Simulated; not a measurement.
The reference is TiB2 (space group P6/mmm, No. 191; a = 3.0174 Å, c = 3.1851 Å). Axes: x lies along a and z along c of the hexagonal cell.

The values are results of PBEsol (plane waves to 420 eV, PAW, without spin-orbit coupling), not measurements.

For the base:

- Band gap: zero
- Volume per atom: 8.37 Å³

It is then changed as follows: uniaxial stress, 2 GPa tension along z, with the cell and atoms free to relax against it.

What happens to the band gap, volume per atom and energy relative to the base?

The band gap remains zero; the volume per atom rises by 0.03 Å³ to 8.40 Å³; the energy is nearly the same.

A case with no gap was solved on a k-mesh chosen for an insulator, which is coarse for it. Without a gap, meshes like the base's 13×13×10 leave anisotropic stresses uncertain by several tenths of a GPa, and small strain energies with them. Load acts through the strain it causes; cell and atoms are relaxed under it. Stability under load was not tested beyond the relaxation. All final runs are without spin polarisation.

The program is a code for electronic structure.
